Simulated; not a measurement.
The parent structure is Mg2Ge in the anti-fluorite structure (space group Fm-3m, No. 225; a = 6.4212 Å).

(Cell as relaxed with PBE.)

Levels (PAW): PBE (420 eV, no spin-orbit coupling); PBEsol (420 eV, no spin-orbit coupling).

Each level relaxes its own structure.

```json
[
 {"base": "volume per atom", "PBE": "22.06 Å³", "PBEsol": "21.48 Å³"},
 {"base": "lattice parameter a", "PBE": "6.421 Å", "PBEsol": "6.364 Å"},
 {"base": "band gap", "PBE": "0.17 eV", "PBEsol": "0.08 eV"}
]
```

It is then changed as follows: every Mg is replaced by Be, then cell and atoms are relaxed.

```csv
quantity,PBE,PBEsol
shortest interatomic distance,2.326 Å,2.309 Å
band gap,zero,zero
```

PBE's shortest interatomic distance lies 0.017 Å above PBEsol's (0.7 %); the two agree on the band gap. Neither level is exact; PBEsol is the comparison here, not a measurement.

No phonon test of stability was made. As relaxed here, Be2Ge is a hypothetical phase, not in the database extracts checked. All final runs are without spin polarisation. The zero or small gap of Mg2Ge can change with the level of theory.
